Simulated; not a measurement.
DFT, HSE06, plane waves, the program's default PAW files: diamond-structure Si, atoms displaced (Si16), 16 atoms. Basis and mesh were picked for this test and aren't claimed converged.

- cell = 7.68, 7.68, 7.68 Å; 60, 60, 60°
- distance to the nearest atom = 2.26 to 2.34 Å
- task = single point
- k mesh = 2×2×2
- hamiltonian.xc = hse06
- kind of files = paw
- scf.occupations.method = fixed
- scf.eigensolver.mixed_precision = true
- output.forces = true
- memory maximum (--max-ram) = 200GiB
- accuracy = medium (default)
- basis.precision = auto (default)
- basis.xc_grid = 2 (default)
- scf.eigensolver.kind = auto (default)
- scf.mixing.algorithm = auto (default)
- scf.mixing.preconditioner = auto (default)
- scf.convergence.dr2_threshold = 1e-07 (default)
- scf.lower_state_search = light (default)
- k-points after symmetry = 8
- bands at the start = 48
- electrons = 64
- plane waves at Γ = 6231
- cutoff (eV) = 420
- FFT grid = 54×54×54
- symmetry operations = 1

Hardware: Arm Neoverse V2, 96 cores on 1 socket, no SMT, 1 L3 cache group.

Run on 88 threads, it takes 9.9 s from launch to exit:

```bash
OMP_NUM_THREADS=88 DFT_TIMINGS=1 dft run --backend cpu --threads 88 --max-ram 200GiB --events-out run.ndjson --runs-dir run.runs --progress --plain run.yaml
```

From its output:

```
precision: basis.precision auto
Crystal: 16 atoms, lattice volume = 320.383 Å³
Basis set: ecut = 420 eV, 6231 PW (Γ), exchange–correlation on 108×108×108 points (8 copies of the dense FFT grid, shifted against one another)
Bands: 48, of which v1, the nominal top of the filled ones, is band 32 counted from 1 (31 counted from 0)
Symmetry: 1 space group operations
k-points: 8
Initial density: superposition of atomic densities (neutral atoms: chi_scale 0, normalization atom), corrected by the library's trained network
Initial wavefunctions: pseudopotential atomic-orbital guess
Eigensolver: davidson (8 slots)
Real-arithmetic eigensolve: not used (scf.eigensolver.mixed_precision)
Memory: 4.44 GiB modelled of 181.82 GiB budget (scf loop, 2 %)
Memory: 2.81 GiB modelled of 181.82 GiB budget (cold-start seed, 2 %)
preconditioner: auto → none
Initial density: handed on by an earlier stage of this run
Initial wavefunctions: those handed on with the density
Memory: 5.55 GiB modelled of 181.82 GiB budget (hybrid cycle, 3 %)
Memory: 7.64 GiB modelled of 181.82 GiB budget (exchange build, 4 %)
Memory: 5.62 GiB modelled of 181.82 GiB budget (energy derivatives, 3 %)
Memory: 8.43 GiB modelled of 181.82 GiB budget (hybrid band-table solve, 5 %)
...
── phase timings ───────────────────────
phase                  total
diag                  6.405s
ace_build             1.705s
published_bands       0.533s
exx_symmetrize        0.123s
potential             0.104s
exx_invariance        0.100s
density               0.084s
complement_search     0.064s
xc_out                0.024s
forces                0.019s
mixing                0.014s
energy                0.005s
paw_out               0.003s
energy_assemble       0.002s
fermi                 0.000s
hubbard               0.000s
work_function         0.000s
efg                   0.000s
charged_cell          0.000s
Σ                     9.186s
```

Wall times, medians of two to five repeats, each run alone on the node (launch to exit). Processes are pinned to neighbouring cores unless said otherwise. Build: release build for Arm (Neoverse V2), one process with threads. Other compilers and libraries give other times. Scratch files lie in a memory file system.

**Question.** What holds this run back, and which change relieves it on the same cores with the result kept within 1.0 meV/atom in energy, 10 meV/Å in forces (largest component)?

**Answer.** The largest part is band solves (diag), 65 % of the time. The iterations made 24945 applications of H to a band, on 8 k-points in 8 slots. One change that relieves it (others may too): going from scf.eigensolver.mixed_precision = true to scf.eigensolver.mixed_precision = false (default), the fastest of the measured ones that keep the result: 9.9 s to 4.5 s (2.2× as fast). The largest move is in band solves (diag): 6.4 s to 1.1 s. The band solves carry the change: the iterations make 24945 against 24992 applications of H to a band, at 0.26 against 0.044 ms of diag time each. As resolved by the program: real-arithmetic solve false against true. Applications of H to a band go from 28055 to 28190. These two results differ by: energy under 0.001 meV/atom, forces (largest component) 0.0026 meV/Å. Others tried: scf.eigensolver.real_solve = false, scf.eigensolver.mixed_precision = false (default) (5.2 s).

Keys are those of the program.
